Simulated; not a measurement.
Input and output of a zone-centre phonon calculation for TePb2Se (R-3m, 4 atoms in the cell).

Level of theory: LDA (PW92), default PAW files made with PBE (plane waves).

```
TePb2Se
1.0
    2.23586     1.29088     7.29832
   -2.23586     1.29088     7.29832
    0.00000    -2.58175     7.29832
Te Pb Se
1 2 1
Cartesian
  0.00000   0.00000  10.94748
  0.00000   0.00000  16.30509
  0.00000   0.00000   5.58987
  0.00000   0.00000   0.00000
```

Reference input (self-consistent single point, DFT, LDA (PW92), plane waves, default PAW files made with PBE): basis.ecutwfc = 30.9 Ry; kpoints.mp_grid.grid = 7 7 7; hamiltonian.xc = lda; hamiltonian.pseudopotentials = {kind: paw} (the program's default PAW files); scf.occupations.method = fixed. This run's input differs from it in these lines:

Input:
```diff
@@ -12,3 +12,3 @@
 basis:
-  ecutwfc: 30.9 Ry
+  ecutwfc: 15.4 Ry
 kpoints:
@@ -20,6 +20,6 @@
   occupations: { method: fixed }
-output:
-  forces: true
-  eigenvalues: true
-  stress: true
+phonons:
+  method: dfpt
+  dielectric: true
+  rigid_motions: translations
```

Log, with long lists cut:

```
SCF iter   1: F=—  HF=-35404.051588 eV  |F-HF|=—  |Δ(HF+E_count)|=         —  Δρ=4.46e-2  dr2=1.24e0  ethr=1.77e-3  ⟨swp⟩=5.0  Hψ=11454  notcnv=0  defer=368
all-band conjugate gradients solve this SCF's bands
preconditioner: auto → Resta (q_TF=auto, 2.410 Å⁻¹)
SCF iter   2: F=—  HF=-35402.977840 eV  |F-HF|=—  |Δ(HF+E_count)|=    1.07e0  Δρ=1.94e-2  dr2=2.12e-1  ethr=1.77e-3  ⟨swp⟩=2.0  Hψ=7656  notcnv=0  defer=346
   [... lines left out ...]
SCF iter   7: F=—  HF=-35402.823418 eV  |F-HF|=—  |Δ(HF+E_count)|=   1.45e-6  Δρ=7.84e-6  dr2=6.00e-8  ethr=3.58e-9  ⟨swp⟩=2.1  Hψ=5610  notcnv=0  defer=139
SCF iter   8: F=—  HF=-35402.823418 eV  |F-HF|=—  |Δ(HF+E_count)|=   1.52e-8  Δρ=1.32e-6  dr2=2.62e-9  ethr=1.00e-10  ⟨swp⟩=3.0  Hψ=5977  notcnv=0  defer=139
SCF iter   9: F=—  HF=-35402.823418 eV  |F-HF|=—  |Δ(HF+E_count)|=  2.55e-10  Δρ=4.82e-7  dr2=3.01e-10  ethr=4.37e-12  ⟨swp⟩=2.0  Hψ=5949  notcnv=0  defer=139
SCF iter  10: F=-35402.823418 eV  HF=-35402.823418 eV  |F-HF|=0.00e0  |Δ(HF+E_count)|=    0.00e0  Δρ=1.19e-7  dr2=2.14e-11  ethr=1.00e-12  ⟨swp⟩=11.8  Hψ=21085  notcnv=0
SCF 1 converged in 10 iterations: F = -35402.823418 eV  dr2 = 2.14e-11
DFPT response loops at Γ: preconditioner auto → Resta (q_TF=auto, 2.410 Å⁻¹)  ε∞=9.5 (no band partly filled) …
── the response to a field inside a basis, on 14×14×14 k-points: an SCF that follows is theirs, and a resumed run solves both again ──
── the response to a field inside a basis, on 14×14×14 k-points: an SCF that follows is theirs, and a resumed run solves both again ──
── the response to a field inside a basis, on 12×12×12 k-points: an SCF that follows is theirs, and a resumed run solves both again ──
Crystal: 4 atoms, lattice volume = 126.388 Å³
   [... lines left out ...]
Crystal: 4 atoms, lattice volume = 126.388 Å³
WARN: field response: inside a basis, on 10×10×10 points, memory doesn't hold the 14×14×14 that were asked …
WARN: field response: ε∞ stands inside a basis, on 10×10×10 points …
Free energy (F): -35402.823418 eV
Fermi energy:    8.187383 eV
   [... lines left out ...]
         60.90      1            18.8492
   [... 5 lines left out ...]
  optical modes at Γ + LO–TO along q̂ = [0.0000, 0.0000, 1.0000]:
      ω (cm⁻¹)  modes    IR ((D/Å)²/amu)
         57.25      2            38.0598
         57.83      2             0.0000
         94.54      1             0.0000
        111.24      2             2.2491
        125.39      1            12.6720
        138.03      1             6.4076
```

The ground state converged in 10 iterations. With the two further SCF runs for the field response, the total is 24.

Summary of the result:
- Free energy E − TS (on the zero of these files) = -35402.8234 eV
- Top of the valence band (on the code's own zero) = 8.19 eV
- Gap on the k-point mesh = 0.66 eV
- Zone-centre frequencies (cm⁻¹; negative means imaginary) = 0, 0, 0, 57, 57, 58, 58, 61, 95, 111, 111, 135
- ε∞ from a field response on 10×10×10 k-points, which do not converge it (xx, yy, zz) = 25.2, 25.2, 24.8
- Born charges from the same response, not converged either (mean of the diagonal, e) = Te -5.03, Pb 5.29, Pb 5.29, Se -5.55

The starting cell comes from a database of computed structures (which also holds hypothetical and non-ambient phases and stackings), without a prior relaxation at this level. Its lattice was rescaled by up to half a per cent. Spin-orbit coupling is off. The cutoff is half the reference input's and lies far below the one recommended for these files, so the energy, the gap (0.52 eV at the reference cutoff) and the response are not converged values for this crystal. The frequencies listed for the zone centre hold no LO-TO term.

Cost on one core of a shared machine: roughly 20 min.
